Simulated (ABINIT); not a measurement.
## A self-consistent single point of Mn₃Si (Fm-3m, 4 atoms in the cell) with ABINIT

Method of the run: LDA (PW92), norm-conserving pseudopotentials (PseudoDojo nc-sr-04 LDA standard) (plane waves; ABINIT 10.0.3).

This input was run:

```
# Mn3Si, PseudoDojo nc-sr-04 LDA standard
pp_dirpath "./"
pseudos "Mn.upf, Si.upf"
acell 7.5415143617 7.5415143617 7.5415143617
rprim
         0.0000000000    0.7071067812    0.7071067812
         0.7071067812    0.0000000000    0.7071067812
         0.7071067812    0.7071067812    0.0000000000
natom 4
ntypat 2
znucl 25 14
typat 1 1 1 2
xred
         0.2500000000    0.2500000000    0.2500000000
         0.7500000000    0.7500000000    0.7500000000
         0.5000000000    0.5000000000    0.5000000000
         0.0000000000    0.0000000000    0.0000000000
ecut 1306 eV
ixc 7
nsppol 2
spinat
      0 0 4
      0 0 4
      0 0 4
      0 0 0
occopt 3
tsmear 0.1 eV
nband 40
kptopt 1
ngkpt 7 7 7
nshiftk 1
shiftk 0 0 0
nstep 50
tolvrs 1.0e-10
prtwf 0
prtden 0
prtvol 1
enunit 1
```

The program printed (abridged):

```
 Symmetries : space group Fm -3 m (#225); Bravais cF (face-center cubic)

 -outvars: echo values of preprocessed input variables --------
            acell      7.5415143617E+00  7.5415143617E+00  7.5415143617E+00 Bohr
             ecut      4.79946190E+01 Hartree
           enunit           1
              ixc           7
         kptrlatt        7    0    0      0    7    0      0    0    7
          kptrlen      5.27906005E+01
            natom           4
            nband          40
            ngfft          48      48      48
             nkpt          20
           nspden           2
           nsppol           2
            nstep          50
             nsym          48
           ntypat           2
           occopt           3
            rprim      0.0000000000E+00  7.0710678120E-01  7.0710678120E-01
                       7.0710678120E-01  0.0000000000E+00  7.0710678120E-01
                       7.0710678120E-01  7.0710678120E-01  0.0000000000E+00
          spgroup         225
           spinat      0.0000000000E+00  0.0000000000E+00  4.0000000000E+00
                       0.0000000000E+00  0.0000000000E+00  4.0000000000E+00
                       0.0000000000E+00  0.0000000000E+00  4.0000000000E+00
                       0.0000000000E+00  0.0000000000E+00  0.0000000000E+00
           tolvrs      1.00000000E-10
           tsmear      3.67493254E-03 Hartree
            typat      1  1  1  2
             xred      2.5000000000E-01  2.5000000000E-01  2.5000000000E-01
                       7.5000000000E-01  7.5000000000E-01  7.5000000000E-01
                       5.0000000000E-01  5.0000000000E-01  5.0000000000E-01
                       0.0000000000E+00  0.0000000000E+00  0.0000000000E+00
            znucl       25.00000   14.00000

== DATASET  1 ==================================================================

 Exchange-correlation functional for the present dataset will be:
  LDA: Perdew-Wang 92 LSD fit to Ceperley-Alder data - ixc=7
 Citation for XC functional:
  J.P.Perdew and Y.Wang, PRB 45, 13244 (1992)

 Real(R)+Recip(G) space primitive vectors, cartesian coordinates (Bohr,Bohr^-1):
 R(1)=  0.0000000  5.3326559  5.3326559  G(1)= -0.0937619  0.0937619  0.0937619
 R(2)=  5.3326559  0.0000000  5.3326559  G(2)=  0.0937619 -0.0937619  0.0937619
 R(3)=  5.3326559  5.3326559  0.0000000  G(3)=  0.0937619  0.0937619 -0.0937619
 Unit cell volume ucvol=  3.0329181E+02 bohr^3
 Angles (23,13,12)=  6.00000000E+01  6.00000000E+01  6.00000000E+01 degrees

 getcut: wavevector=  0.0000  0.0000  0.0000  ngfft=  48  48  48
         ecut(hartree)=     47.995   => boxcut(ratio)=   2.04090

12 -1012 2 -1 1430                            pspcod,pspxc,lmax,lloc,mmax
     nproj     2     2     2

12 -1012 2 -1 1510                            pspcod,pspxc,lmax,lloc,mmax
     nproj     2     2     2

   2.72827898E+03                                ecore*ucvol(ha*bohr**3)

_setup2: Arith. and geom. avg. npw (full set) are    4817.099    4817.083

--- !BeginCycle
solver: {iscf: 7, nstep: 50, nline: 4, wfoptalg: 0, }
tolerances: {tolvrs: 1.00E-10, }
...

     iter   Etot(hartree)     deltaE(h) residm    vres2    magn
 ETOT  1  -330.25012905420    -3.30E+02 3.33E-01 4.93E+02 6.540
 ETOT  2  -326.54166920863     3.71E+00 6.69E-02 5.15E+04 2.100
 ETOT  3  -330.59166435299    -4.05E+00 1.09E-02 1.36E+03 5.645
 ETOT  4  -330.70489365833    -1.13E-01 3.69E-03 1.15E+01 4.569
 ETOT  5  -330.70786011283    -2.97E-03 2.52E-03 1.29E+02 3.274
 ETOT  6  -330.71521193088    -7.35E-03 1.83E-03 6.01E+01 2.967
   [... 22 lines left out ...]
 ETOT 29  -330.72604901233    -1.94E-10 1.24E-05 8.78E-07 1.220
 ETOT 30  -330.72604901437    -2.03E-09 5.60E-06 9.67E-08 1.219
 ETOT 31  -330.72604901453    -1.65E-10 8.77E-06 2.67E-08 1.219
 ETOT 32  -330.72604901453     2.22E-12 4.01E-06 3.61E-09 1.219
 ETOT 33  -330.72604901454    -8.47E-12 6.23E-06 6.44E-11 1.219

 At SCF step   33       vres2   =  6.44E-11 < tolvrs=  1.00E-10 =>converged.

 Cartesian components of stress tensor (hartree/bohr^3)
  sigma(1 1)=  5.92208386E-04  sigma(3 2)=  0.00000000E+00
  sigma(2 2)=  5.92208386E-04  sigma(3 1)=  0.00000000E+00
  sigma(3 3)=  5.92208386E-04  sigma(2 1)=  0.00000000E+00

 Integrated electronic and magnetization densities in atomic spheres:
 Radius=ratsph(iatom), smearing ratsm=  0.0000. Diff(up-dn)=approximate z local magnetic moment.
 Atom    Radius    up_density   dn_density  Total(up+dn)  Diff(up-dn)
    1   2.00000     6.302523     6.781775     13.084297    -0.479252
    2   2.00000     6.302523     6.781775     13.084297    -0.479252
    3   2.00000     7.553779     5.465159     13.018938     2.088620
    4   2.00000     0.926711     0.901943      1.828654     0.024767
  Sum:             21.085535    19.930652     41.016187     1.154883
 Total magnetization (from the atomic spheres):             1.154883
 Total magnetization (exact up - dn):                       1.219249

 ----iterations are completed or convergence reached----

 reduced coordinates (array xred) for    4 atoms
       0.250000000000      0.250000000000      0.250000000000
       0.750000000000      0.750000000000      0.750000000000
       0.500000000000      0.500000000000      0.500000000000
       0.000000000000      0.000000000000      0.000000000000
 cartesian forces (eV/Angstrom) at end:
    1     -0.00000000000000     0.00000000000000     0.00000000000000
    2      0.00000000000000    -0.00000000000000    -0.00000000000000
    3      0.00000000000000     0.00000000000000    -0.00000000000000
    4      0.00000000000000     0.00000000000000    -0.00000000000000
 frms,max,avg= 2.6856991E-29 5.5149855E-29   0.000E+00  0.000E+00  0.000E+00 e/A
 length scales=  7.541514361700  7.541514361700  7.541514361700 bohr
              =  3.990797518466  3.990797518466  3.990797518466 angstroms
 Fermi (or HOMO) energy (eV) =  12.71439   Average Vxc (eV)= -13.83463
 Eigenvalues (   eV  ) for nkpt=  20  k points, SPIN UP:
 kpt#   1, nband= 40, wtk=  0.00292, kpt=  0.0000  0.0000  0.0000 (reduced coord)
 -66.84627  -65.30944  -65.28091  -36.04134  -36.04134  -36.04134  -34.48768  -34.48768
 -34.48768  -34.37027  -34.37027  -34.37027    1.52445    8.72898    8.72898    8.90148
   8.90148    8.90148   10.12794   10.12794   10.12794   12.73816   12.73816   13.35593
  13.35593   13.35593   13.96809   13.96809   16.51136   17.62346   17.62346   17.62346
  18.94243   18.94243   18.94243   22.54291   22.54291   22.54291   24.52430   24.84108
 prteigrs : prtvol=0 or 1, do not print more k-points.

 Eigenvalues (   eV  ) for nkpt=  20  k points, SPIN DOWN:
 kpt#   1, nband= 40, wtk=  0.00292, kpt=  0.0000  0.0000  0.0000 (reduced coord)
 -65.78820  -65.74721  -64.72069  -34.96954  -34.96954  -34.96954  -34.90046  -34.90046
 -34.90046  -33.81051  -33.81051  -33.81051    1.57876    8.70896    8.70896    8.70896
   9.17481    9.17481   11.21475   11.21475   11.21475   12.97926   12.97926   12.97926
  13.61153   13.61153   14.25511   14.25511   16.74591   17.41866   17.41866   17.41866
  19.45586   19.45586   19.45586   22.71311   22.71311   22.71311   24.35501   25.18224
 prteigrs : prtvol=0 or 1, do not print more k-points.

--- !EnergyTerms
comment             : Components of total free energy in Hartree
kinetic             :  1.45671130515264E+02
hartree             :  8.47370023847834E+01
xc                  : -5.59723119149516E+01
Ewald energy        : -2.20504308327922E+02
psp_core            :  8.99555757908018E+00
local_psp           : -2.71983137917025E+02
non_local_psp       : -2.16650122320023E+01
internal            : -3.30721079912774E+02
'-kT*entropy'       : -4.96910176444906E-03
total_energy        : -3.30726049014538E+02
total_energy_eV     : -8.99951347223577E+03
band_energy         : -2.85031166663801E+01
...

-Cartesian components of stress tensor (GPa)         [Pressure= -1.7423E+01 GPa]
- sigma(1 1)=  1.74233693E+01  sigma(3 2)=  0.00000000E+00
- sigma(2 2)=  1.74233693E+01  sigma(3 1)=  0.00000000E+00
- sigma(3 3)=  1.74233693E+01  sigma(2 1)=  0.00000000E+00

 Calculation completed.
```

The run converged in 33 iterations.

The starting cell comes from a database of computed structures (which also holds hypothetical and non-ambient phases and stackings), without a prior relaxation at this level. The magnetic order is the one reached from the typed start; others were not searched systematically. With a pressure of about -17 GPa the cell is away from its equilibrium volume at this level.

Cost on one core of a shared machine: roughly 20 min.
